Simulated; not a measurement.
The band gap in a series of structures.

Cell A: Si (diamond, Fd-3m), 2 atoms in the cell, k-point mesh 10×10×10 on the run's own vectors.
```cif
data_Si2
_chemical_formula_sum 'Si2'
_space_group_name_H-M_alt 'P 1'
_space_group_IT_number 1
_cell_length_a 3.86767
_cell_length_b 3.86767
_cell_length_c 3.86767
_cell_angle_alpha 60.000
_cell_angle_beta 60.000
_cell_angle_gamma 60.000
loop_
_space_group_symop_operation_xyz
  'x, y, z'
loop_
_atom_site_label
_atom_site_type_symbol
_atom_site_fract_x
_atom_site_fract_y
_atom_site_fract_z
_atom_site_occupancy
Si1 Si 0.75000 0.75000 0.75000 1
Si2 Si 0.50000 0.50000 0.50000 1
```

Cell B: AlP (zinc blende, F-43m), 2 atoms in the cell, k-point mesh 10×10×10 on the run's own vectors.
```xyz
2
Lattice="0.0000 2.7535 2.7535 2.7535 0.0000 2.7535 2.7535 2.7535 0.0000" Properties=species:S:1:pos:R:3 pbc="T T T"
Al     0.0000     0.0000     0.0000
P      4.1302     4.1302     4.1302
```

Cell C: MgS (zinc blende, F-43m), 2 atoms in the cell, k-point mesh 10×10×10 on the run's own vectors.
```yaml
crystal:
  lattice:
    - [0.00000, 2.84859, 2.84859]
    - [2.84859, 0.00000, 2.84859]
    - [2.84859, 2.84859, 0.00000]
  atoms:
    - { symbol: Mg, position: [0.00000, 0.00000, 0.00000] }
    - { symbol: S, position: [0.75000, 0.75000, 0.75000] }
```

Computed with an electronic-structure code (plane waves, PAW), its PAW set soft_1, cutoff 500 eV. The structures are at rest with PBE; other levels are single points on them. Neutral cells; Fermi-Dirac smearing of at most 0.05 eV in the solids, energies taken to zero width. The lattices are those relaxed with PBE, so at other levels the solids can be strained. A dispersion term ran beside these levels; it doesn't touch the electrons. Gaps are highest filled to lowest empty Kohn-Sham level on the run's k-point mesh, states of defects and surfaces included; edges off the mesh make the true gap smaller, and under 0.08 eV counts as none; a gap is called direct where the least direct separation is within 0.02 eV of it.

### Question
What does r2SCAN give for the band gap of each cell (eV)?

### Answer
```json
[
 {"system": "A", "r2SCAN": "0.80 (indirect)"},
 {"system": "B", "r2SCAN": "1.95 (indirect)"},
 {"system": "C", "r2SCAN": "4.05 (direct)"}
]
```

With r2SCAN the value is lowest for A and highest for C.

The program is an electronic-structure code.
